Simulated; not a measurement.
zinc blende GaP, (111) cell, strained to Si (held in plane at the lattice of Si): strain -0.66 and -0.66 % in plane, +0.26 % along the normal after relaxing.

```
CELL_PARAMETERS angstrom
      3.86787     0.00000     0.00000
     -1.93394     3.34968     0.00000
      0.00000     0.00000     9.56143
ATOMIC_POSITIONS crystal
  Ga 0.00000 0.00000 0.00040
  P  0.00000 0.00000 0.24960
  Ga 0.33333 0.66667 0.33374
  P  0.33333 0.66667 0.58293
  Ga 0.66667 0.33333 0.66707
  P  0.66667 0.33333 0.91626
```

Levels used, each named beside its values: PBE (plane waves to 420 eV, PAW); r2SCAN (plane waves to 500 eV, PAW); PBE with spin-orbit coupling (plane waves to 420 eV, PAW); HSE06 (plane waves to 420 eV, PAW); HSE06 with spin-orbit coupling (plane waves to 420 eV, PAW). Geometries and values that name no level are of the first. Values not marked SOC have no spin–orbit coupling; PBE gaps are too small against experiment. Its k-point mesh 9×9×3, Fermi–Dirac width 0.01 eV. HSE06 ran on meshes of its own (6×6×2); its edges and gaps are taken over the mesh and over extra points off it, mostly where PBE has its edges.

All levels ran on one geometry.

| level | mesh | gap (eV) | valence edge over the mean potential (eV) | conduction edge (eV) |
|---|---|---|---|---|
| PBE | 9×9×3 | 1.56 | 3.48 | 5.04 |
| r2SCAN | 9×9×3 | 1.91 | 3.29 | 5.20 |
| HSE06 | 6×6×2 | ___ | ___ | ___ |
| PBE+SOC | 9×9×3 | 1.53 | 3.51 | 5.04 |
| HSE06+SOC | 6×6×2 | ___ | ___ | ___ |

Some entries are withheld; supply them.


- HSE06, gap (eV): 2.30
- HSE06, valence edge over the mean potential (eV): 3.04
- HSE06, conduction edge (eV): 5.34
- HSE06+SOC, gap (eV): 2.27
- HSE06+SOC, valence edge over the mean potential (eV): 3.07
- HSE06+SOC, conduction edge (eV): 5.34
